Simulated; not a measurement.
Cell and atoms of molten Ti20O37N2: The frame is taken from the liquid, at a set temperature of 2600 K (mean kinetic temperature of the stretch 2518 K), run with the CHGNet potential and a short-range wall. O and N atoms were pushed apart under 1.9 Å during the dynamics, to hinder bonds among them. The volume is set by the preparation, not predicted. It is a model cell: composition and starting density were chosen by hand, and all elements were melted together. The stretch lasted under a few ps.

```
CELL_PARAMETERS angstrom
      8.96344     0.00000     0.00000
      0.00000     8.96344     0.00000
      0.00000     0.00000     8.96344
ATOMIC_POSITIONS crystal
  Ti 0.72377 0.25406 0.03577
  Ti 0.94307 0.37949 0.40408
  Ti 0.53173 0.43273 0.43687
  Ti 0.42983 0.78426 0.37140
  Ti 0.91352 0.45922 0.78704
  Ti 0.17641 0.61035 0.44589
  Ti 0.34267 0.61687 0.00018
  Ti 0.28461 0.12076 0.48242
  Ti 0.82420 0.89767 0.87697
  Ti 0.01020 0.53855 0.08383
  Ti 0.44221 0.25779 0.74755
  Ti 0.36621 0.21466 0.12209
  Ti 0.64685 0.04854 0.34049
  Ti 0.00552 0.96199 0.35149
  Ti 0.97435 0.11439 0.70949
  Ti 0.07564 0.12539 0.02820
  Ti 0.74867 0.65706 0.45314
  Ti 0.66606 0.64305 0.06968
  Ti 0.58099 0.68293 0.75913
  Ti 0.25162 0.88275 0.74472
  O  0.22859 0.28307 0.61205
  O  0.97796 0.34255 0.17447
  O  0.24530 0.73078 0.60388
  O  0.94085 0.17903 0.38697
  O  0.56470 0.55812 0.90411
  O  0.36708 0.02015 0.65662
  O  0.93197 0.75454 0.83702
  O  0.55721 0.72081 0.52476
  O  0.30945 0.40639 0.04367
  O  0.66277 0.52399 0.24257
  O  0.48292 0.21109 0.48501
  O  0.65638 0.82745 0.32540
  O  0.16883 0.63466 0.09447
  O  0.04802 0.52753 0.59578
  O  0.72109 0.09635 0.17180
  O  0.11177 0.02066 0.86187
  O  0.36888 0.14992 0.93382
  O  0.18260 0.84289 0.36389
  O  0.76172 0.40120 0.47685
  O  0.63392 0.83525 0.88056
  O  0.76743 0.61889 0.64941
  O  0.49529 0.46053 0.65521
  O  0.79101 0.01401 0.68081
  O  0.18046 0.20458 0.21568
  O  0.44102 0.73186 0.13031
  O  0.43798 0.01479 0.28813
  O  0.90307 0.27586 0.66393
  O  0.77906 0.44360 0.95733
  O  0.62069 0.21400 0.85274
  O  0.10875 0.01665 0.58250
  O  0.92825 0.78094 0.43910
  O  0.36146 0.58694 0.37034
  O  0.99483 0.94732 0.15057
  O  0.53516 0.31581 0.23509
  O  0.06614 0.41074 0.87780
  O  0.89068 0.11410 0.91998
  O  0.84205 0.68860 0.08051
  N  0.35511 0.73389 0.81746
  N  0.04534 0.52862 0.28407
```

All values below come from PBE, scalar-relativistic without spin-orbit coupling (plane waves to 420 eV, PAW). Sampling: the zone centre alone; Fermi-Dirac width 0.1 eV; no spin polarisation.

Question: What static pressure (without the ions' kinetic part) does the frame have on this sampling and cutoff?

Answer: -0.02 GPa

Question: Predict the force on each atom.

Answer: 
```tsv
atom	Fx	Fy	Fz
Ti1	0.41	0.91	-2.15
Ti2	1.50	-1.19	-0.08
Ti3	0.50	-2.12	-0.72
Ti4	-0.33	1.29	-2.65
Ti5	-0.79	0.63	-4.84
Ti6	-4.69	1.45	2.48
Ti7	0.25	-1.29	-0.18
Ti8	-0.87	1.39	3.06
Ti9	0.29	2.09	-0.80
Ti10	-3.31	-1.70	0.09
Ti11	0.31	-0.45	-1.00
Ti12	0.98	3.50	1.41
Ti13	-3.06	-0.78	0.45
Ti14	1.04	-2.06	1.08
Ti15	-0.64	-4.01	-0.69
Ti16	-1.56	-0.77	3.12
Ti17	2.71	1.80	-0.80
Ti18	-3.83	-1.21	2.83
Ti19	-1.94	-0.29	-3.26
Ti20	-2.27	0.43	-1.16
O21	1.87	-1.98	-1.38
O22	-2.57	-1.30	-2.20
O23	-0.25	0.50	-1.59
O24	-0.26	-3.38	0.43
O25	-1.34	-0.97	1.53
O26	2.38	1.27	-0.85
O27	1.63	-1.28	-0.84
O28	-1.08	-0.40	1.26
O29	1.72	-0.56	-0.25
O30	0.29	2.67	1.52
O31	1.07	1.12	1.09
O32	-0.20	2.44	-0.59
O33	2.05	3.66	-1.45
O34	-0.39	-1.24	-1.75
O35	0.45	-0.41	-0.60
O36	1.89	-0.98	-0.16
O37	-1.00	-0.27	-0.25
O38	2.29	0.48	-0.71
O39	-3.42	2.21	-1.06
O40	-0.16	-0.26	1.15
O41	-0.59	0.12	1.51
O42	-0.36	-2.04	-1.05
O43	1.76	-1.31	0.98
O44	2.12	-2.68	-0.57
O45	1.62	0.22	1.15
O46	0.61	-0.34	1.11
O47	-1.19	5.63	0.31
O48	1.55	-0.84	0.43
O49	-0.57	1.01	0.72
O50	0.13	-0.16	-2.14
O51	-1.92	0.42	-0.63
O52	2.17	-2.11	-0.21
O53	0.72	2.29	-1.08
O54	-1.13	-2.34	-0.99
O55	1.19	-0.13	2.03
O56	-1.40	1.98	2.45
O57	3.80	1.40	0.56
N58	2.01	-1.22	2.15
N59	-0.15	1.14	3.78
```
(forces in eV/Å)
